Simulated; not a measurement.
Base system: Mg2Sn (space group Fm-3m, No. 225; a = 6.8161 Å). Axes: x, y, z lie along the cube axes.

Level of theory: PBE, PAW, 420 eV (scalar-relativistic without spin-orbit coupling).

For the base:

| Property | Value |
|---|---|
| Pressure | 0.0 GPa |
| Shortest interatomic distance | 2.951 Å |

It is then changed as follows: compressive biaxial strain of 2.47 % in the plane normal to [001], as in epitaxy on a mismatched substrate; the out-of-plane cell vector and the atoms relax.

**Question.** What does the calculation give for the pressure, shortest interatomic distance and energy relative to the base after the change?

**Answer.** The pressure (mean of the normal stresses, compression positive) goes from zero to 1.4 GPa; the shortest interatomic distance shrinks by 0.030 Å (2.951 Å → 2.921 Å); the energy grows by 8.4 meV/atom.

Whether these cells are dynamically stable was not tested.
